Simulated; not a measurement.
## Band offsets of NaCl against LiBr

Offsets in eV, NaCl less LiBr, by the potential line-up in superlattices of n layers of LiBr and m of NaCl; lattices are PBE's; HSE06 edges stand on the PBE line-up; where a layer carries a field, the mean of both interfaces. Materials are held in the type named, stable or not.

Levels used, each named beside its values: PBE (plane waves to 420 eV, PAW); HSE06 (plane waves to 420 eV, PAW). Geometries and values that name no level are of the first. Spin–orbit coupling is left out; PBE gaps are too small against experiment. HSE06 ran on meshes of its own (5×5×4, 5×4×5); its edges and gaps are taken over the mesh and over extra points off it, mostly where PBE has its edges.

```
type and plane       in-plane lattice  n/m  interfaces  ΔEv PBE  ΔEc PBE  ΔEv HSE06  ΔEc HSE06
-------------------  ----------------  ---  ----------  -------  -------  ---------  ---------
(1) rock salt (001)              LiBr  6/6       plain    -1.03      [?]      -1.18        [?]
(2) rock salt (001)              NaCl  6/6       plain    -1.23    -0.93      -1.39      -0.93
(3) rock salt (110)               BaO  7/7       plain    -1.10    -0.87      -1.25      -0.86
(4) rock salt (110)              LiBr  7/7       plain    -1.03    -0.91      -1.18      -0.91
```

Some entries are withheld; supply them.


- (1) rock salt (001), ΔEc PBE: -0.78
- (1) rock salt (001), ΔEc HSE06: -0.77
